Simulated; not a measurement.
Abridged output:

```
Relaxation: its limit of steps is 50 (relax.max_steps)
Pseudopotential: Li, paw, valence charge 3
Pseudopotential: Nb, paw, valence charge 13
Pseudopotential: O, paw, valence charge 6
Crystal: 10 atoms, lattice volume = 108.151 Å³
Basis set: ecut = 420 eV, 2123 PW (Γ), exchange–correlation on 80×80×80 points (8 copies of the dense FFT grid, shifted against one another)
Bands: 44, of which v1, the nominal top of the filled ones, is band 34 counted from 1 (33 counted from 0)
Symmetry: 2 space group operations
k-points: 150 of 512 (time reversal used)
Functional: x = pbe(κ = 0.804, μ = 0.2195149727645171), c = pbe(β = 0.06672455060314922)
SCF iter   1: F=—  HF=-12929.471815 eV  |F-HF|=—  |Δ(HF+E_count)|=         —  Δρ=1.57e-3  dr2=9.55e-4  ethr=1.77e-3  ⟨swp⟩=6.3  Hψ=27296  notcnv=0
SCF iter   2: F=—  HF=-12929.473279 eV  |F-HF|=—  |Δ(HF+E_count)|=   1.46e-3  Δρ=8.70e-4  dr2=3.01e-4  ethr=1.41e-6  ⟨swp⟩=2.0  Hψ=12120  notcnv=0  defer=6
SCF 1 converged in 9 iterations: F = -12929.473990 eV  dr2 = 2.63e-10
relax step   1: F+E_penalty+E_count = -12929.47399023 eV  Δ(F+E_penalty+E_count) = +0.000e0 eV  max|allowed force component| = 1.761e-1 eV/Å  Δτ_max = 0.0000 Å  (9 SCF iters, accepted)
Crystal: 10 atoms, lattice volume = 108.151 Å³
SCF iter   1: F=—  HF=-12929.476877 eV  |F-HF|=—  |Δ(HF+E_count)|=         —  Δρ=7.91e-4  dr2=6.44e-4  ethr=8.92e-7  ⟨swp⟩=2.1  Hψ=18357  notcnv=0  defer=594
SCF iter   2: F=—  HF=-12929.476757 eV  |F-HF|=—  |Δ(HF+E_count)|=   1.20e-4  Δρ=4.27e-4  dr2=1.73e-4  ethr=8.92e-7  ⟨swp⟩=2.0  Hψ=8581  notcnv=0  defer=594
SCF 2 converged in 8 iterations: F = -12929.476710 eV  dr2 = 3.32e-10
relax step   2: F+E_penalty+E_count = -12929.47671015 eV  Δ(F+E_penalty+E_count) = -2.720e-3 eV  max|allowed force component| = 7.274e-2 eV/Å  Δτ_max = 0.0067 Å  (8 SCF iters, accepted)
Crystal: 10 atoms, lattice volume = 108.151 Å³
SCF iter   1: F=—  HF=-12929.477298 eV  |F-HF|=—  |Δ(HF+E_count)|=         —  Δρ=4.48e-4  dr2=2.39e-4  ethr=2.76e-6  ⟨swp⟩=2.0  Hψ=13230  notcnv=0  defer=597
SCF iter   2: F=—  HF=-12929.477252 eV  |F-HF|=—  |Δ(HF+E_count)|=   4.56e-5  Δρ=2.47e-4  dr2=6.09e-5  ethr=3.52e-7  ⟨swp⟩=1.0  Hψ=7800  notcnv=0  defer=597
SCF 3 converged in 8 iterations: F = -12929.477230 eV  dr2 = 1.21e-10
relax step   3: F+E_penalty+E_count = -12929.47722980 eV  Δ(F+E_penalty+E_count) = -5.196e-4 eV  max|allowed force component| = 3.043e-2 eV/Å  Δτ_max = 0.0048 Å  (8 SCF iters, accepted)
[...]
  atom   3  Nb     0.00012359     0.00284489     0.00342162
  atom   4  Nb    -0.00012359     0.00284489     0.00342162
  atom   5  O     -0.00079664    -0.00180153    -0.00119300
  atom   6  O      0.00120405     0.00063471    -0.00277895
  atom   7  O      0.00008172    -0.00200434     0.00001783
  atom   8  O     -0.00008172    -0.00200434     0.00001783
  atom   9  O      0.00079664    -0.00180153    -0.00119300
  atom  10  O     -0.00120405     0.00063471    -0.00277895
--- Stress (GPa, compression-positive) ---
        1.423726       0.000000      -0.000000
        0.000000       0.434917       0.090417
       -0.000000       0.090417       0.458896
  P = ⅓ Tr σ = 0.7725 GPa (7.725 kbar)
--- Relaxed structure (7 steps of the walk, 7 accepted, 0 SCFs on fresh bases) ---
  atoms:
    - { symbol: Li, position: [0.28147305922145427, 0.2800323583323427, 0.28095216808347134] }
    - { symbol: Li, position: [0.7800323583323427, 0.7814730592214544, 0.7809521680834712] }
    - { symbol: Nb, position: [0.999278681532283, 1.000868475064504, 0.9979964624851178] }
    - { symbol: Nb, position: [0.5008684750645042, 0.49927868153228305, 0.49799646248511786] }
    - { symbol: O, position: [0.10737578063584802, 0.3592738620325666, 0.7208241568380509] }
    - { symbol: O, position: [0.7190393308555096, 0.10837648342740863, 0.35852847804063065] }
    - { symbol: O, position: [0.35895982248820135, 0.7195221464098818, 0.10879873455272898] }
    - { symbol: O, position: [0.2195221464098817, 0.8589598224882011, 0.6087987345527289] }
    - { symbol: O, position: [0.8592738620325666, 0.6073757806358481, 0.22082415683805084] }
    - { symbol: O, position: [0.6083764834274088, 0.21903933085550964, 0.8585284780406308] }
```

### Question
What was computed, and what are the main results?

### Answer
LiNbO3, 10 atoms in the cell, with PBE, PAW, 420 eV (no SOC). The last SCF converged to F = -12929.477513 eV, or -1292.9478 eV per atom, at a pressure of 0.77 GPa. The total energy compares only with runs of the same code, potentials and settings.

The cells carry an imposed strain or load. Stability against distortions was not tested. The cell was made from LiNbO₃ (space group R3c, No. 161) by this change: uniaxial strain ε_xx = −0.75 %.

Keys are those of the program.
